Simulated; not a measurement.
```xyz
2
Lattice="11.0000 0.0000 0.0000 0.0000 11.0000 0.0000 0.0000 0.0000 3.3459" Properties=species:S:1:pos:R:3 pbc="T T T"
Li     5.5000     5.5000     0.0000
H      5.5000     5.5000     1.6730
```

These are PBE (plane waves to 420 eV, PAW) values and carry that method's errors. Mesh 1×1×90. No spin polarisation. One-dimensional cell, images about 11 Å apart. A hypothetical model. It keeps the symmetry and period of its start, so it need not be a minimum against all distortions. Pairing along the axis is among the distortions not tried.

### Question
Tabulate the highest filled level (above the Li 1s core band) and the two lowest empty levels along the axis, from the valence top. Give an empty level only where it lies more than 1 eV below the vacuum level, and a dash elsewhere.

### Answer
```json
[
 {"k (2π/c)": "0.000", "v1 (eV)": "-0.06", "c1 (eV)": "–", "c2 (eV)": "–"},
 {"k (2π/c)": "0.042", "v1 (eV)": "-0.06", "c1 (eV)": "–", "c2 (eV)": "–"},
 {"k (2π/c)": "0.083", "v1 (eV)": "-0.06", "c1 (eV)": "–", "c2 (eV)": "–"},
 {"k (2π/c)": "0.125", "v1 (eV)": "-0.05", "c1 (eV)": "–", "c2 (eV)": "–"},
 {"k (2π/c)": "0.167", "v1 (eV)": "-0.04", "c1 (eV)": "–", "c2 (eV)": "–"},
 {"k (2π/c)": "0.208", "v1 (eV)": "-0.03", "c1 (eV)": "–", "c2 (eV)": "–"},
 {"k (2π/c)": "0.250", "v1 (eV)": "-0.03", "c1 (eV)": "–", "c2 (eV)": "–"},
 {"k (2π/c)": "0.292", "v1 (eV)": "-0.02", "c1 (eV)": "–", "c2 (eV)": "–"},
 {"k (2π/c)": "0.333", "v1 (eV)": "-0.01", "c1 (eV)": "–", "c2 (eV)": "–"},
 {"k (2π/c)": "0.375", "v1 (eV)": "-0.01", "c1 (eV)": "–", "c2 (eV)": "–"},
 {"k (2π/c)": "0.417", "v1 (eV)": "0.00", "c1 (eV)": "–", "c2 (eV)": "–"},
 {"k (2π/c)": "0.458", "v1 (eV)": "0.00", "c1 (eV)": "–", "c2 (eV)": "–"},
 {"k (2π/c)": "0.500", "v1 (eV)": "0.00", "c1 (eV)": "–", "c2 (eV)": "–"}
]
```
A dash stands for levels within 1 eV of the vacuum level or above it.
